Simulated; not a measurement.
Consider Li2O2 (space group P6_3/mmc, No. 194; a = 3.123 Å, c = 7.565 Å; with O–O pairs, as in a peroxide).

The change: a negative pressure, −1 GPa.

Levels (PAW): PBEsol (420 eV, no spin-orbit coupling); r2SCAN (500 eV, no spin-orbit coupling); HSE06 (420 eV, no spin-orbit coupling).

One geometry, relaxed with PBEsol, under each level:

```json
[
 {"level": "PBEsol", "band gap": "2.18 eV", "lowest conduction level above the VBM at special points": "Γ 2.18 eV; M 3.07 eV; A 3.35 eV; L 3.36 eV", "pressure": "-0.99 GPa"},
 {"level": "r2SCAN", "band gap": "?", "lowest conduction level above the VBM at special points": "?", "pressure": "?"},
 {"level": "HSE06", "band gap": "4.48 eV", "lowest conduction level above the VBM at special points": "Γ 4.48 eV; M 5.46 eV; A 5.81 eV", "pressure": "–"}
]
```

Q: Give the withheld r2SCAN results.

A: 
- r2SCAN, band gap: 2.88 eV
- r2SCAN, lowest conduction level above the VBM at special points: Γ 2.88 eV; M 3.80 eV; A 4.11 eV; L 4.13 eV
- r2SCAN, pressure: -1.14 GPa

Single points use the geometry relaxed with PBEsol. Their cutoffs differ, which shifts pressures a little. HSE06 gaps are upper bounds (no full band path). Load acts through the strain it causes; cell and atoms are relaxed under it. No phonon test of stability was made.
